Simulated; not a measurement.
A structure of CaF2-ML on CaF2-ML (facing atoms over hollows or bridges; CaF2-ML a predicted or substrate-bound sheet, here free) off equilibrium:

```xyz
6
Lattice="3.5918 0.0000 0.0000 -1.7959 3.1106 0.0000 0.0000 0.0000 25.1000" Properties=species:S:1:pos:R:3 pbc="T T T"
F      1.7959     1.0369     9.0000
Ca     0.0000     0.0000     9.9500
F      0.0000     2.0737    10.9000
F      0.5986     2.0737    14.2000
Ca     0.5986     0.0000    15.1500
F      2.3946     1.0369    16.1000
```

Calculation: PBE+D3(BJ) (plane waves to 420 eV, PAW). Spin–orbit coupling is left out. Its k-point mesh 9×9×1, Fermi–Dirac width 0.01 eV. A dipole correction is on.

Question: What forces act on the atoms (eV/Å, in the order given)?

Answer: 
```csv
atom,Fx,Fy,Fz
F1,0.000,0.000,-0.076
Ca2,-0.004,-0.002,0.032
F3,-0.017,0.002,0.074
F4,0.017,0.002,-0.074
Ca5,0.004,-0.002,-0.032
F6,0.000,0.000,0.076
```
